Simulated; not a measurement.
## Re, response to strain

Base system: Re in the hcp (Mg type) structure (space group P6_3/mmc, No. 194; a = 2.7764 Å, c = 4.4809 Å; relaxed with 0.1 eV smearing). Axes: x lies along a and z along c of the hexagonal cell.

Strains are applied to the cell and any free atomic positions relax.

Method: PBE, no spin-orbit coupling.

Candidates:
(a) uniaxial strain ε_zz = −1.50 %
(b) uniaxial strain ε_zz = +3.00 %
(c) uniaxial strain ε_zz = −0.50 %
(d) uniaxial strain ε_zz = −2.50 %
(e) uniaxial strain ε_zz = −1.00 %

Notes on the quantities. energy relative to the base: free energy F.

### Question
Order them by energy relative to the base, highest first.

### Answer
(b) uniaxial strain ε_zz = +3.00 % (+26 meV/atom), (d) uniaxial strain ε_zz = −2.50 % (+20 meV/atom), (a) uniaxial strain ε_zz = −1.50 % (+7.1 meV/atom), (e) uniaxial strain ε_zz = −1.00 % (+3.1 meV/atom), (c) uniaxial strain ε_zz = −0.50 % (+0.8 meV/atom)

No phonon test of stability was made. All final runs are without spin polarisation.
